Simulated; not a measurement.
**Mo, response to strain**

Start from Mo in the bcc (W type) structure (space group Im-3m, No. 229; relaxed with 0.1 eV smearing).

```yaml
crystal:
  lattice:
    - [-1.58059, 1.58059, 1.58059]
    - [1.58059, -1.58059, 1.58059]
    - [1.58059, 1.58059, -1.58059]
  atoms:
    - { symbol: Mo, position: [0.00000, 0.00000, 0.00000] }
```

Cartesian axes are those of the cell as printed.

Strains are applied to the cell and any free atomic positions relax; under biaxial strain the out-of-plane vector relaxes too.

Calculations: DFT with PBE, PAW potentials and a 420 eV plane-wave cutoff, spin-orbit coupling left out, earlier PAW set.

Notes on the quantities. energy relative to the base: free energy F; pressure: mean of the normal stresses, compression positive.

```tsv
variant	energy relative to the base	pressure	shortest interatomic distance
base	0 meV/atom	0.0 GPa	5.173 bohr
biaxial strain −3.71 %, plane normal [001], relaxed out of plane	+73 meV/atom	13.7 GPa	5.100 bohr
biaxial strain −2.89 %, plane normal [001], relaxed out of plane	+44 meV/atom	10.5 GPa	5.114 bohr
isotropic strain +0.18 %	+0.4 meV/atom	-1.4 GPa	5.183 bohr
uniaxial strain ε_xx = +1.06 %	+2.5 meV/atom	-2.7 GPa	5.192 bohr
uniaxial strain ε_yy = −2.73 %	+18 meV/atom	7.7 GPa	5.127 bohr
uniaxial strain ε_zz = −0.19 %	+0.1 meV/atom	0.5 GPa	5.170 bohr
uniaxial strain ε_zz = +5.83 %	[?]	[?]	[?]
tensor shear ε_xz = +0.68 %	+0.9 meV/atom	0.0 GPa	5.150 bohr
tensor shear ε_yz = −3.10 %	+19 meV/atom	0.7 GPa	5.067 bohr
```

Question: Some entries are withheld; estimate them.

Answer: 
- uniaxial strain ε_zz = +5.83 %, energy relative to the base: +67 meV/atom
- uniaxial strain ε_zz = +5.83 %, pressure: -12.6 GPa
- uniaxial strain ε_zz = +5.83 %, shortest interatomic distance: 5.276 bohr

Stability against distortions was not tested. All final runs are without spin polarisation.
